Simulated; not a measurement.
Starting geometry of a relaxation of a model of amorphous Ta24B8O16, as a machine-learned potential (CHGNet) left it. It is a model cell: composition and starting density were chosen by hand, and all elements were melted together. Formal charges leave 112 electrons over.

```
Ta3BO2
1.0
    8.46685     0.00000     0.00000
    0.00000     8.46685     0.00000
    0.00000     0.00000     8.46685
Ta B O
24 8 16
Direct
  0.83766   0.52016   0.53472
  0.48661   0.53390   0.54035
  0.24053   0.06636   0.18832
  0.16860   0.45884   0.64034
  0.36438   0.77582   0.77010
  0.69869   0.56960   0.86354
  0.07316   0.16808   0.48902
  0.61485   0.87868   0.55537
  0.10664   0.59587   0.96170
  0.41001   0.41863   0.86334
  0.20244   0.15447   0.84689
  0.58158   0.03374   0.18413
  0.30100   0.85465   0.42863
  0.02494   0.89743   0.69836
  0.94536   0.85472   0.34397
  0.69285   0.23065   0.46766
  0.48577   0.37002   0.20184
  0.95318   0.93501   0.01610
  0.16346   0.55952   0.30721
  0.87603   0.26446   0.77107
  0.40933   0.73275   0.10923
  0.38084   0.21177   0.50883
  0.98229   0.31006   0.15514
  0.54909   0.11034   0.78353
  0.14976   0.79477   0.16457
  0.27285   0.00505   0.64208
  0.22442   0.30681   0.29669
  0.23817   0.34576   0.08679
  0.20863   0.87185   0.97521
  0.41618   0.18674   0.01388
  0.39666   0.97891   0.97627
  0.64162   0.37155   0.68976
  0.41431   0.57684   0.30557
  0.85428   0.77173   0.57160
  0.77063   0.88143   0.14617
  0.12532   0.68187   0.72906
  0.75199   0.00622   0.40443
  0.70003   0.24504   0.20241
  0.61546   0.77361   0.77321
  0.98670   0.07968   0.24515
  0.89369   0.16556   0.98478
  0.77977   0.02183   0.73859
  0.90588   0.61972   0.32324
  0.89835   0.33125   0.38344
  0.53056   0.83432   0.31358
  0.89431   0.73857   0.89264
  0.61142   0.57657   0.08814
  0.87778   0.45213   0.98481
```

Computed with PBE, scalar-relativistic without spin-orbit coupling (plane waves to 420 eV, PAW). Sampling: one k-point at (1/4, 1/4, 1/4); Fermi-Dirac width 0.1 eV; no spin polarisation. The cell may change its volume and shape.

Neighbours within Ta-Ta 3.12 Å, Ta-B 2.49 Å, Ta-O 2.76 Å, B-B 1.97 Å, B-O 1.80 Å, O-O 1.58 Å count as bonded. Two cations that share two anions don't count as bonded, nor two that share one unless they lie closer than Ta-Ta 3.04 Å, Ta-B 2.42 Å, B-B 1.80 Å.

Problem. What does the relaxation do?

Solution. The energy falls by 107 meV/atom in 35 steps, and the largest force component goes from 2.11 to 0.019 eV/Å. The run converged. The volume changes by +1.4 %, to 615.6 Å³ (the energy change holds a step of up to some meV/atom where a fresh plane-wave basis is taken at the new cell). Stress components of up to 0.0 GPa stay. Mean coordination at one set of cut-offs (metal atoms count anions alone where O, N, F or Cl are present): Ta 2.54 to 2.62, B 6.38 to 6.38, O 3.81 to 3.94.

Problem. Which 6 atoms move most, and how (Å, apart from the cell's own change and a common shift)?

Solution. 
```json
[
 {"atom": "O41", "dx": "-0.99", "dy": "-0.34", "dz": "-0.32"},
 {"atom": "O34", "dx": "-0.29", "dy": "-0.35", "dz": "0.53"},
 {"atom": "O47", "dx": "-0.30", "dy": "-0.46", "dz": "-0.29"},
 {"atom": "O42", "dx": "0.19", "dy": "0.24", "dz": "-0.49"},
 {"atom": "O39", "dx": "-0.15", "dy": "0.56", "dz": "0.03"},
 {"atom": "Ta24", "dx": "0.34", "dy": "-0.10", "dz": "0.31"}
]
```
